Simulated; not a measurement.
Data:

```
CELL_PARAMETERS angstrom
      0.00000     3.15731     2.16291
      1.24982     0.00000     2.16291
      1.24982     3.15731     0.00000
ATOMIC_POSITIONS crystal
  B  0.00012 0.00012 0.99988
  N  0.66658 0.66658 0.33342
```

The numbers are results of PBEsol+D3BJ, rigid bands (plane waves, PAW, scalar-relativistic), not measurements. Condition of this run: biaxial stress xx = yy = 1 GPa (compression positive) (the target of the relaxation). How the cell was made: cell and atoms relaxed with PBEsol+d3bj, then loaded as said.

Question: Predict the electron conductivity mass (n e² τ/σ) at 300 K, by direction if it differs.

Answer: 2.3 (x), 0.72 (y), 0.21 (z) mₑ.

Question: Predict the hole conductivity mass (n e² τ/σ) at 300 K, by direction if it differs.

Answer: 0.87 (x), 1.55 (y), 0.67 (z) mₑ.

Question: And the band gap?

Answer: 3.09 eV at this level; semilocal functionals usually fall short of the measured gap.

Rigid bands, one relaxation time for all states, no polarons. Spin-orbit coupling is left out. Geometry: cell and atoms relaxed with PBEsol+D3(BJ).

PBEsol with a dispersion correction tends to overbind, so the cell can be several per cent short, in bad cases over ten, which usually narrows a gap: BN under load (space group Fmm2: flat honeycomb sheets stacked along y, in a hypothetical stacking that is not that of ordinary hexagonal BN).
